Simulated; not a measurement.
Start from InN in the wurtzite structure (space group P6_3mc, No. 186; a = 3.537 Å, c = 5.714 Å).

The other end (x = 1) is GaN in the wurtzite structure (space group P6_3mc, No. 186): 11.37 Å³/atom, gap 1.88 eV.

Calculations: PBEsol/PAW, scalar-relativistic without spin-orbit coupling.

For the base:

```
Property                         Result
-----------------------------  --------
Shortest interatomic distance  215.6 pm
Band gap                           zero
```

The change: a fraction x = 0.333 of the In sites is given to Ga, ordered in a cell of 12 atoms (starting symmetry Cc) and fully relaxed.

Tabulated Pauling electronegativity and covalent radius: In 1.78, 1.42 Å; Ga 1.81, 1.22 Å.

Starting cell:

```
CELL_PARAMETERS angstrom
     -5.14422    -2.97002     0.00000
     -5.14422     2.97002     0.00000
     -3.42948     0.00000    -5.53998
ATOMIC_POSITIONS crystal
  In 0.66734 0.00068 0.99797
  Ga 0.33401 0.66734 0.99797
  In 0.00068 0.33401 0.99797
  Ga 0.83401 0.50068 0.49797
  In 0.50068 0.16734 0.49797
  In 0.16734 0.83401 0.49797
  N  0.87439 0.20772 0.37683
  N  0.54106 0.87439 0.37683
  N  0.20772 0.54106 0.37683
  N  0.70772 0.37439 0.87683
  N  0.37439 0.04106 0.87683
  N  0.04106 0.70772 0.87683
```

**Question.** Estimate the effect on the shortest interatomic distance.

**Answer.** The shortest interatomic distance falls by 21.86 pm to 193.8 pm.

**Question.** What does the calculation give for the band gap after the change?

**Answer.** The band gap becomes 0.28 eV (base: zero).

**Question.** Estimate the effect on the valence-band top at Γ.

**Answer.** The valence-band top at Γ (three highest levels, from the VBM) comes out as 0.00, -0.02, -0.07 eV.

Each cell is one ordered arrangement of few atoms, which overstates ordering effects compared with a random alloy. Whether these cells are dynamically stable was not tested. All final runs are without spin polarisation. A zero or small gap of In2GaN3 and InN can be the functional's error rather than a property of the material.
